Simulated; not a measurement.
```yaml
crystal:
  lattice:
    - [8.64809, -0.00014, 0.11526]
    - [-0.00019, 8.64879, 0.02704]
    - [-0.23191, -3.23259, 26.12055]
  atoms:
    - { symbol: Si, position: [0.86794, 0.68747, 0.07317] }
    - { symbol: Si, position: [0.47175, 0.86424, 0.08193] }
    - { symbol: Si, position: [0.66665, 0.27065, 0.07199] }
    - { symbol: Si, position: [0.25935, 0.48344, 0.06922] }
    - { symbol: Si, position: [0.06646, 0.08794, 0.07607] }
    - { symbol: P, position: [0.65311, 0.74004, 0.02621] }
    - { symbol: P, position: [0.24745, 0.91008, 0.03677] }
    - { symbol: Si, position: [0.45138, 0.31325, 0.02017] }
    - { symbol: Si, position: [0.09869, 0.67447, 0.01902] }
    - { symbol: Si, position: [0.87966, 0.17365, 0.01678] }
    - { symbol: Si, position: [0.96302, 0.41465, 0.17867] }
    - { symbol: Si, position: [0.56968, 0.60921, 0.17907] }
    - { symbol: Si, position: [0.76115, 0.01890, 0.18150] }
    - { symbol: Si, position: [0.36422, 0.21816, 0.17852] }
    - { symbol: Si, position: [0.15959, 0.81507, 0.17827] }
    - { symbol: Si, position: [0.76961, 0.49449, 0.12391] }
    - { symbol: Si, position: [0.36285, 0.68377, 0.12961] }
    - { symbol: Si, position: [0.56663, 0.09753, 0.12741] }
    - { symbol: Si, position: [0.16820, 0.30736, 0.12602] }
    - { symbol: Si, position: [0.95729, 0.90599, 0.12765] }
    - { symbol: Si, position: [0.86173, 0.75335, 0.28455] }
    - { symbol: Si, position: [0.46050, 0.95258, 0.28252] }
    - { symbol: Si, position: [0.66281, 0.35519, 0.28499] }
    - { symbol: Si, position: [0.26187, 0.55367, 0.28295] }
    - { symbol: Si, position: [0.06185, 0.15306, 0.28406] }
    - { symbol: Si, position: [0.66245, 0.83179, 0.23158] }
    - { symbol: Si, position: [0.26085, 0.03480, 0.23023] }
    - { symbol: Si, position: [0.46601, 0.43305, 0.23199] }
    - { symbol: Si, position: [0.05999, 0.63517, 0.23116] }
    - { symbol: Si, position: [0.86263, 0.23721, 0.23256] }
    - { symbol: Si, position: [0.96188, 0.49153, 0.38968] }
    - { symbol: Si, position: [0.56025, 0.69432, 0.38834] }
    - { symbol: Si, position: [0.75675, 0.09326, 0.38798] }
    - { symbol: Si, position: [0.36014, 0.28899, 0.38739] }
    - { symbol: Si, position: [0.16264, 0.89119, 0.38881] }
    - { symbol: Si, position: [0.76223, 0.57364, 0.33741] }
    - { symbol: Si, position: [0.36088, 0.77291, 0.33541] }
    - { symbol: Si, position: [0.55993, 0.17103, 0.33495] }
    - { symbol: Si, position: [0.16089, 0.37315, 0.33590] }
    - { symbol: Si, position: [0.96078, 0.97256, 0.33700] }
    - { symbol: Si, position: [0.85972, 0.84237, 0.49040] }
    - { symbol: Si, position: [0.45300, 0.03131, 0.49597] }
    - { symbol: Si, position: [0.65618, 0.42864, 0.49248] }
    - { symbol: Si, position: [0.26533, 0.62015, 0.49230] }
    - { symbol: Si, position: [0.05467, 0.21914, 0.49398] }
    - { symbol: Si, position: [0.65306, 0.91691, 0.44084] }
    - { symbol: Si, position: [0.25973, 0.11163, 0.44129] }
    - { symbol: Si, position: [0.46150, 0.50727, 0.43845] }
    - { symbol: Si, position: [0.06304, 0.71122, 0.44169] }
    - { symbol: Si, position: [0.85872, 0.30821, 0.44141] }
    - { symbol: P, position: [0.97514, 0.61644, 0.58327] }
    - { symbol: P, position: [0.56959, 0.78647, 0.59378] }
    - { symbol: Si, position: [0.77148, 0.21318, 0.59977] }
    - { symbol: Si, position: [0.34400, 0.35320, 0.60307] }
    - { symbol: Si, position: [0.12395, 0.85205, 0.60100] }
    - { symbol: Si, position: [0.75067, 0.66195, 0.53813] }
    - { symbol: Si, position: [0.35472, 0.83858, 0.54680] }
    - { symbol: Si, position: [0.55630, 0.25511, 0.54780] }
    - { symbol: Si, position: [0.15628, 0.43854, 0.54404] }
    - { symbol: Si, position: [0.96338, 0.04295, 0.55069] }
    - { symbol: Si, position: [0.88971, 0.85109, 0.69699] }
    - { symbol: Si, position: [0.44255, 0.36030, 0.69734] }
    - { symbol: Si, position: [0.06611, 0.34705, 0.69460] }
    - { symbol: Si, position: [0.55840, 0.83648, 0.70535] }
    - { symbol: Si, position: [0.82752, 0.11368, 0.74422] }
    - { symbol: Si, position: [0.33568, 0.61926, 0.74065] }
    - { symbol: Si, position: [0.13309, 0.11727, 0.74485] }
    - { symbol: Si, position: [0.65586, 0.60883, 0.74446] }
    - { symbol: Si, position: [0.89705, 0.37751, 0.78757] }
    - { symbol: Si, position: [0.38539, 0.88561, 0.78755] }
    - { symbol: Si, position: [0.07836, 0.88197, 0.78726] }
    - { symbol: Si, position: [0.57970, 0.37805, 0.78826] }
    - { symbol: Si, position: [0.81853, 0.59146, 0.65582] }
    - { symbol: Si, position: [0.27856, 0.14357, 0.65645] }
    - { symbol: Si, position: [0.18405, 0.58551, 0.65993] }
    - { symbol: Si, position: [0.67562, 0.02452, 0.65390] }
    - { symbol: Si, position: [0.88744, 0.90766, 0.87937] }
    - { symbol: Si, position: [0.39532, 0.41305, 0.87572] }
    - { symbol: Si, position: [0.09012, 0.40930, 0.87520] }
    - { symbol: Si, position: [0.56727, 0.91799, 0.87571] }
    - { symbol: Si, position: [0.78067, 0.16660, 0.92261] }
    - { symbol: Si, position: [0.33321, 0.67582, 0.92312] }
    - { symbol: Si, position: [0.15662, 0.17981, 0.92544] }
    - { symbol: Si, position: [0.66499, 0.69041, 0.91469] }
    - { symbol: Si, position: [0.94432, 0.38365, 0.96361] }
    - { symbol: Si, position: [0.40396, 0.93583, 0.96427] }
    - { symbol: Si, position: [0.03864, 0.94131, 0.96012] }
    - { symbol: Si, position: [0.54733, 0.50243, 0.96612] }
    - { symbol: Si, position: [0.83775, 0.64130, 0.83250] }
    - { symbol: Si, position: [0.32551, 0.14932, 0.83240] }
    - { symbol: Si, position: [0.14425, 0.64486, 0.83278] }
    - { symbol: Si, position: [0.64301, 0.14871, 0.83170] }
    - { symbol: Ti, position: [0.23549, 0.86343, 0.69574] }
    - { symbol: Ti, position: [0.74780, 0.34292, 0.69530] }
    - { symbol: Ti, position: [0.98860, 0.61438, 0.74121] }
    - { symbol: Ti, position: [0.48178, 0.11474, 0.73772] }
    - { symbol: Ti, position: [0.24214, 0.38173, 0.78387] }
    - { symbol: Ti, position: [0.73992, 0.87932, 0.78890] }
    - { symbol: Ti, position: [0.97835, 0.08416, 0.65240] }
    - { symbol: Ti, position: [0.50181, 0.58796, 0.64988] }
    - { symbol: Ti, position: [0.23418, 0.91249, 0.87884] }
    - { symbol: Ti, position: [0.74066, 0.41216, 0.88227] }
    - { symbol: Ti, position: [0.98772, 0.66356, 0.92423] }
    - { symbol: Ti, position: [0.47519, 0.18410, 0.92471] }
    - { symbol: Ti, position: [0.24458, 0.44257, 0.96752] }
    - { symbol: Ti, position: [0.72126, 0.93907, 0.97014] }
    - { symbol: Ti, position: [0.98057, 0.14518, 0.83614] }
    - { symbol: Ti, position: [0.48311, 0.64761, 0.83120] }
```

The first 60 atoms are the substrate (Si), the rest the film (TiSi2-C54).

Level of theory: PBE (plane waves to 420 eV, PAW). No spin–orbit coupling; the runs are not spin-polarised; PBE gaps are too small against experiment. Its k-point mesh 3×3×1, Fermi–Dirac width 0.05 eV.

**Question.** Describe the bonding at the interfaces and give the barriers.

**Answer.** A periodic stack without vacuum, C54 TiSi2 (1 0 0) on silicon (0 0 1), P on 2 of 5 substrate sites at each interface (film strained to the substrate, faces as cut): substrate slab Si56P4, film Si32Ti16, surface cells [[-3, -1], [-1, -2]] and [[-2, -1], [0, -1]], film strained by +1.0 and +4.6 %, faces Si/Si and SiTi/SiTi as cut (like faces can put a slab off its formula).
* **interface area**: 74.8 Å²
* **period**: 26.13 Å
* **gaps between the outermost planes at the two interfaces**: 1.22 and 1.22 Å
* **Si–Ti contacts across the interfaces within 1.22 times the sum of covalent radii**: 12, mean 2.63 Å
* **Si–Si contacts across the interfaces within 1.22 times the sum of covalent radii**: 6, mean 2.51 Å
* **P–Si contacts across the interfaces within 1.22 times the sum of covalent radii**: 4, mean 2.49 Å
* **P–Ti contacts across the interfaces within 1.22 times the sum of covalent radii**: 2, mean 2.47 Å
* **hole barrier (PBE)**: 0.40 eV
* **electron barrier (PBE)**: 0.21 eV
